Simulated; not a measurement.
BAs (zincblende, F-43m, No. 216): band gap by level of theory

No measured value is used here.

| level (code) | value (eV) | cell (Å³/atom) |
|---|---|---|
| PBE | 1.22 | 13.90 |
| PBEsol | 1.10 | 13.55 |
| PBE-D3(BJ) | 1.19 | 13.52 |
| r²SCAN | 1.39 | 13.69 |
| PBE0 | 2.49 | 13.69 |

Computed values are for a static lattice. Spin–orbit coupling is included only where a level's name says +SOC; with heavier elements it mostly lowers gaps and can invert bands.  PBE, PBEsol, PBE-D3(BJ), r²SCAN, PBE0: the gap is read on the k mesh or supercell of the run alone and can be too large. Values are at the level's own equilibrium cell; PBE0 at the r²SCAN cell. K meshes differ between the levels. The program's density-functional and Hartree–Fock values are scalar-relativistic unless marked +SOC, with PAW data made under PBE.

The cell was made by putting B and As into the alpha GeTe prototype; with the cubic symmetry it has here, this is the zincblende structure, the known cubic phase of boron arsenide.

The program is a first-principles code.
